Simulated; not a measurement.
Start from Ca(OH)2 (space group P-3m1, No. 164; a = 3.561 Å, c = 4.768 Å; layered).

The change: cell and atoms relaxed at a pressure of 7 GPa.

Levels (PAW): PBEsol (420 eV, no spin-orbit coupling); PBEsol+SOC (420 eV, spin-orbit coupling included).

The geometry is relaxed with PBEsol.

| Property | Value |
|---|---|
| PBEsol band gap | 4.72 eV |
| PBEsol valence-band top at Γ | 0.00, 0.00, -1.47 eV |

### Question
Predict the band gap, valence-band top at Γ and hole mass from PBEsol+SOC.

### Answer
The band gap shrinks by 0.014 eV, from 4.72 eV to 4.70 eV; the valence-band top at Γ (three highest Kramers pairs, from the VBM) changes from 0.00, 0.00, -1.47 eV to 0.00, -0.03, -1.48 eV; the hole mass is 2.2 mₑ along c, 0.85 mₑ across (at Γ).

Single points use the geometry relaxed with PBEsol. Differences between runs with and without spin-orbit coupling are approximate. Load acts through the strain it causes; cell and atoms are relaxed under it. Masses are band curvatures over ±0.01 Å⁻¹ around the edge. No phonon test of stability was made. Competing high-pressure phases were not computed. No dispersion term is included in the PBEsol runs.
